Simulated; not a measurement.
Step 5 of the relaxation of Ge on the Al site in wurtzite AlN, charge 0: positions (Å) and forces (eV/Å). The numbers are results of PBE, PAW (plane waves to 420 eV), not measurements. 2×2×1 shifted k-points, spin-polarised from a moment of 1 μB. The relaxation began from the geometry relaxed at this charge on fewer k-points. Other starts of this defect can end lower.

```
192
Lattice="12.5210 0.0000 0.0000 0.0000 10.8435 0.0000 0.0000 0.0000 15.0545" Properties=species:S:1:pos:R:3:forces:R:3 pbc="T T T"
Ge    -0.0003     1.8082     5.0278   -0.0135    0.2390    0.0039
Al     0.0008     3.6449     2.4349   -0.0025   -0.1161    0.2546
Al     1.5811     0.8932     2.4414   -0.0989    0.0833    0.1371
Al     1.5795     4.5522     4.9999   -0.1112   -0.1637    0.0413
N      0.0000     1.8133     1.8897    0.0038   -0.0455    0.0189
N      0.0011     3.7374     4.3375    0.0017   -0.1049    0.0578
N      1.6330     0.8574     4.3495    0.1240   -0.0498    0.0342
N      1.5769     4.5279     1.8791    0.0671    0.0098   -0.0638
Al     0.0004     1.8099    10.0227    0.0018   -0.0033   -0.1409
Al     0.0005     3.6467     7.5745    0.0012   -0.1733   -0.2286
Al     1.5903     0.8898     7.5721   -0.1464    0.0919   -0.1480
Al     1.5726     4.5271    10.0372   -0.0398    0.0074   -0.0113
N      0.0005     1.8068     7.1206    0.0018   -0.0105   -0.1751
N      0.0005     3.6321     9.4683   -0.0009    0.1232    0.0794
N      1.5763     0.8988     9.4657    0.1455   -0.0756    0.1117
N      1.5598     4.5210     6.9200    0.0213    0.0553   -0.0025
Al     0.0003     1.8100    15.0318    0.0007    0.0048   -0.0851
Al     0.0005     3.6177    12.5258    0.0004   -0.0051   -0.0036
Al     1.5658     0.9056    12.5264   -0.0027    0.0035   -0.0070
Al     1.5721     4.5246    15.0257    0.0042    0.0029   -0.0215
N      0.0005     1.8096    11.9363   -0.0002    0.0004    0.0618
N      0.0005     3.6201    14.4401    0.0003   -0.0098    0.0500
N      1.5675     0.9043    14.4408   -0.0019    0.0003    0.0506
N      1.5697     4.5231    11.9441    0.0234    0.0112    0.0224
Al     0.0005     7.2341     5.0004    0.0013   -0.0082    0.0069
Al     0.0004     9.0367     2.4853   -0.0005   -0.0246    0.0127
Al     1.5678     6.3279     2.4925   -0.0056    0.0031   -0.0050
Al     1.5814     9.9158     4.9991   -0.0561    0.0977    0.0661
N      0.0006     7.2268     1.9000   -0.0003    0.0240   -0.0050
N      0.0004     9.0441     4.4063    0.0007   -0.0771   -0.0418
N      1.5764     6.3460     4.4085    0.0155    0.0767   -0.0189
N      1.5650     9.9283     1.8803   -0.0016   -0.0028   -0.0052
Al     0.0005     7.2305    10.0202    0.0005   -0.0038   -0.0038
Al     0.0003     9.0445     7.5137    0.0008   -0.0103    0.0045
Al     1.5671     6.3325     7.5150   -0.0099   -0.0267   -0.0265
Al     1.5671     9.9333    10.0367    0.0264    0.0407   -0.0096
N      0.0005     7.2356     6.9175    0.0003    0.0093    0.0034
N      0.0004     9.0404     9.4287    0.0002   -0.0186    0.0153
N      1.5677     6.3296     9.4277    0.0044    0.0055    0.0037
N      1.5661     9.9475     6.9187    0.0676   -0.0571   -0.0242
Al     0.0005     7.2297    15.0397    0.0004   -0.0044   -0.0065
Al     0.0005     9.0331    12.5304    0.0006    0.0054    0.0006
Al     1.5668     6.3316    12.5302    0.0032   -0.0056    0.0020
Al     1.5662     9.9344    15.0261    0.0005    0.0013   -0.0345
N      0.0005     7.2290    11.9316   -0.0003    0.0015    0.0061
N      0.0005     9.0328    14.4379    0.0005    0.0039    0.0187
N      1.5668     6.3324    14.4409   -0.0012    0.0108    0.0013
N      1.5661     9.9377    11.9437    0.0031   -0.0274    0.0278
Al     3.1499     1.8049     4.9992   -0.0868    0.0449    0.0554
Al     3.1300     3.6161     2.4849   -0.0056    0.0292    0.0234
Al     4.6945     0.9062     2.4933    0.0319    0.0004   -0.0274
Al     4.6964     4.5169     5.0012   -0.0206   -0.0187    0.0051
N      3.1383     1.8149     1.8825    0.0220   -0.0097   -0.0181
N      3.1237     3.6136     4.4061    0.0915    0.0227   -0.0194
N      4.7078     0.9058     4.4084   -0.0193   -0.0086   -0.0154
N      4.6979     4.5204     1.8997    0.0024   -0.0042    0.0001
Al     3.1379     1.8125    10.0365   -0.0203   -0.0441   -0.0064
Al     3.1253     3.6148     7.5150   -0.0129    0.0005   -0.0202
Al     4.6971     0.9064     7.5150   -0.0188    0.0171   -0.0218
Al     4.6971     4.5204    10.0201    0.0017    0.0010   -0.0036
N      3.1229     1.8064     6.9188    0.0914   -0.0365   -0.0165
N      3.1288     3.6160     9.4297    0.0198    0.0094    0.0141
N      4.6963     0.9074     9.4280    0.0097   -0.0013   -0.0039
N      4.6922     4.5167     6.9171    0.0163    0.0093   -0.0004
Al     3.1362     1.8122    15.0275    0.0003    0.0006   -0.0328
Al     3.1359     3.6195    12.5307   -0.0067   -0.0036    0.0014
Al     4.6988     0.9048    12.5308   -0.0039    0.0048    0.0009
Al     4.6978     4.5207    15.0394   -0.0007    0.0011    0.0046
N      3.1341     1.8115    11.9436    0.0259    0.0109    0.0262
N      3.1356     3.6190    14.4385    0.0101   -0.0034    0.0098
N      4.6994     0.9036    14.4417    0.0021   -0.0006    0.0090
N      4.6984     4.5217    11.9326    0.0019    0.0017    0.0032
Al     3.1425     7.2308     5.0039    0.0037   -0.0138    0.0238
Al     3.1315     9.0390     2.4928    0.0214   -0.0309   -0.0263
Al     4.6971     6.3270     2.4936   -0.0054    0.0005   -0.0101
Al     4.6986     9.9431     5.0023    0.0205   -0.0171    0.0153
N      3.1333     7.2313     1.8977    0.0058    0.0084    0.0100
N      3.1438     9.0270     4.4077    0.0071    0.0227   -0.0178
N      4.7002     6.3215     4.4084   -0.0112    0.0102   -0.0029
N      4.6959     9.9430     1.8989    0.0048    0.0016    0.0103
Al     3.1338     7.2312    10.0213   -0.0020   -0.0006   -0.0050
Al     3.1329     9.0372     7.5150   -0.0166    0.0014   -0.0150
Al     4.6966     6.3255     7.5123   -0.0061   -0.0093   -0.0019
Al     4.6960     9.9430    10.0213    0.0013   -0.0010   -0.0003
N      3.1327     7.2312     6.9193    0.0160    0.0060   -0.0075
N      3.1312     9.0376     9.4281    0.0085   -0.0035   -0.0035
N      4.6969     6.3265     9.4254    0.0054    0.0022    0.0025
N      4.6955     9.9434     6.9183    0.0154   -0.0074   -0.0035
Al     3.1328     7.2312    15.0391   -0.0030   -0.0008    0.0017
Al     3.1347     9.0368    12.5306   -0.0050    0.0009    0.0007
Al     4.6973     6.3275    12.5302   -0.0021    0.0031   -0.0026
Al     4.6974     9.9418    15.0396   -0.0048    0.0009   -0.0156
N      3.1329     7.2312    11.9339    0.0049   -0.0025    0.0015
N      3.1357     9.0364    14.4413    0.0058    0.0032    0.0076
N      4.6971     6.3272    14.4441    0.0043   -0.0025   -0.0023
N      4.6968     9.9426    11.9339    0.0047   -0.0033    0.0037
Al     6.2612     1.8099     5.0045   -0.0011    0.0205    0.0226
Al     6.2612     3.6153     2.4940   -0.0006    0.0036   -0.0111
Al     7.8276     0.9061     2.4932   -0.0321   -0.0001   -0.0265
Al     7.8264     4.5168     5.0012    0.0201   -0.0192    0.0037
N      6.2611     1.8093     1.8981   -0.0012   -0.0099    0.0153
N      6.2613     3.6146     4.4093   -0.0008   -0.0037   -0.0059
N      7.8142     0.9056     4.4082    0.0119   -0.0085   -0.0141
N      7.8245     4.5204     1.8996   -0.0028   -0.0044   -0.0004
Al     6.2611     1.8104    10.0211   -0.0007   -0.0017   -0.0047
Al     6.2612     3.6164     7.5116   -0.0007    0.0081   -0.0042
Al     7.8251     0.9063     7.5150    0.0173    0.0170   -0.0221
Al     7.8250     4.5204    10.0201   -0.0026    0.0006   -0.0039
N      6.2612     1.8102     6.9194   -0.0010   -0.0112   -0.0088
N      6.2611     3.6165     9.4247    0.0001    0.0053    0.0031
N      7.8257     0.9073     9.4280   -0.0099   -0.0014   -0.0031
N      7.8302     4.5167     6.9170   -0.0176    0.0091    0.0008
Al     6.2611     1.8093    15.0396   -0.0003   -0.0040   -0.0018
Al     6.2611     3.6171    12.5297   -0.0005   -0.0038   -0.0012
Al     7.8232     0.9048    12.5307    0.0033    0.0050    0.0010
Al     7.8245     4.5207    15.0394   -0.0005    0.0007    0.0045
N      6.2610     1.8104    11.9337    0.0001    0.0014    0.0026
N      6.2611     3.6161    14.4436   -0.0001    0.0027   -0.0008
N      7.8227     0.9036    14.4416   -0.0028   -0.0008    0.0089
N      7.8237     4.5217    11.9326   -0.0020    0.0015    0.0034
Al     6.2613     7.2287     5.0027   -0.0005   -0.0029    0.0027
Al     6.2611     9.0392     2.4941   -0.0005   -0.0082    0.0015
Al     7.8252     6.3269     2.4936    0.0048    0.0010   -0.0103
Al     7.8237     9.9430     5.0023   -0.0212   -0.0168    0.0145
N      6.2612     7.2321     1.8995    0.0000    0.0032    0.0022
N      6.2611     9.0358     4.4095   -0.0011    0.0091   -0.0086
N      7.8222     6.3212     4.4084    0.0091    0.0103   -0.0025
N      7.8263     9.9429     1.8987   -0.0062    0.0010    0.0101
Al     6.2611     7.2311    10.0209   -0.0004    0.0042   -0.0011
Al     6.2611     9.0374     7.5118   -0.0004    0.0068   -0.0024
Al     7.8257     6.3254     7.5123    0.0052   -0.0092   -0.0026
Al     7.8260     9.9429    10.0214   -0.0016   -0.0012   -0.0007
N      6.2612     7.2293     6.9174   -0.0001    0.0040   -0.0027
N      6.2611     9.0388     9.4257   -0.0004   -0.0034   -0.0011
N      7.8253     6.3265     9.4254   -0.0058    0.0021    0.0030
N      7.8268     9.9433     6.9182   -0.0173   -0.0081   -0.0024
Al     6.2611     7.2316    15.0396   -0.0003   -0.0016   -0.0035
Al     6.2611     9.0386    12.5301   -0.0006   -0.0009   -0.0048
Al     7.8248     6.3274    12.5301    0.0015    0.0033   -0.0025
Al     7.8247     9.9417    15.0395    0.0046    0.0005   -0.0156
N      6.2611     7.2321    11.9346    0.0000   -0.0005   -0.0001
N      6.2611     9.0378    14.4437   -0.0003   -0.0016    0.0112
N      7.8250     6.3272    14.4440   -0.0046   -0.0026   -0.0021
N      7.8253     9.9426    11.9339   -0.0048   -0.0031    0.0038
Al     9.3718     1.8043     4.9991    0.0917    0.0469    0.0550
Al     9.3922     3.6160     2.4848    0.0072    0.0253    0.0254
Al    10.9400     0.8923     2.4405    0.1006    0.0866    0.1489
Al    10.9435     4.5517     4.9998    0.1057   -0.1611    0.0413
N      9.3834     1.8148     1.8822   -0.0246   -0.0049   -0.0225
N      9.3990     3.6132     4.4059   -0.0928    0.0240   -0.0184
N     10.8861     0.8549     4.3482   -0.1053   -0.0404    0.0333
N     10.9455     4.5277     1.8793   -0.0671    0.0122   -0.0654
Al     9.3840     1.8125    10.0367    0.0194   -0.0435   -0.0063
Al     9.3967     3.6147     7.5152    0.0161   -0.0021   -0.0249
Al    10.9315     0.8896     7.5727    0.1488    0.0914   -0.1585
Al    10.9495     4.5271    10.0372    0.0408    0.0073   -0.0105
N      9.3992     1.8063     6.9189   -0.0908   -0.0346   -0.0144
N      9.3933     3.6160     9.4298   -0.0195    0.0087    0.0145
N     10.9454     0.8986     9.4662   -0.1422   -0.0726    0.1076
N     10.9624     4.5207     6.9198   -0.0225    0.0584   -0.0009
Al     9.3857     1.8122    15.0274   -0.0004    0.0001   -0.0325
Al     9.3862     3.6195    12.5307    0.0072   -0.0035    0.0016
Al    10.9562     0.9055    12.5263    0.0033    0.0038   -0.0068
Al    10.9500     4.5246    15.0258   -0.0032    0.0029   -0.0216
N      9.3879     1.8115    11.9437   -0.0259    0.0111    0.0262
N      9.3866     3.6190    14.4384   -0.0103   -0.0026    0.0096
N     10.9544     0.9041    14.4407    0.0021    0.0003    0.0510
N     10.9524     4.5231    11.9440   -0.0237    0.0111    0.0227
Al     9.3796     7.2305     5.0039   -0.0035   -0.0144    0.0230
Al     9.3905     9.0387     2.4927   -0.0219   -0.0297   -0.0260
Al    10.9543     6.3278     2.4925    0.0062    0.0037   -0.0054
Al    10.9399     9.9145     4.9991    0.0605    0.1094    0.0659
N      9.3889     7.2311     1.8976   -0.0059    0.0071    0.0100
N      9.3781     9.0265     4.4075   -0.0129    0.0143   -0.0170
N     10.9459     6.3460     4.4085   -0.0143    0.0713   -0.0180
N     10.9567     9.9278     1.8798    0.0054   -0.0058   -0.0077
Al     9.3883     7.2310    10.0213    0.0023   -0.0009   -0.0049
Al     9.3891     9.0370     7.5151    0.0154    0.0013   -0.0150
Al    10.9550     6.3323     7.5149    0.0114   -0.0270   -0.0270
Al    10.9547     9.9331    10.0369   -0.0251    0.0395   -0.0097
N      9.3894     7.2310     6.9192   -0.0164    0.0065   -0.0064
N      9.3908     9.0374     9.4281   -0.0089   -0.0029   -0.0024
N     10.9543     6.3295     9.4276   -0.0043    0.0057    0.0041
N     10.9555     9.9472     6.9188   -0.0639   -0.0547   -0.0236
Al     9.3893     7.2311    15.0391    0.0032   -0.0007    0.0020
Al     9.3873     9.0367    12.5305    0.0049    0.0014    0.0009
Al    10.9553     6.3315    12.5302   -0.0024   -0.0054    0.0021
Al    10.9557     9.9343    15.0258    0.0002    0.0008   -0.0346
N      9.3892     7.2311    11.9338   -0.0049   -0.0027    0.0018
N      9.3863     9.0362    14.4411   -0.0067    0.0031    0.0075
N     10.9553     6.3323    14.4409    0.0009    0.0108    0.0015
N     10.9559     9.9376    11.9437   -0.0029   -0.0272    0.0279
```

The cell's energy here lies 0.024 eV above the relaxed end, reached after 7 steps.
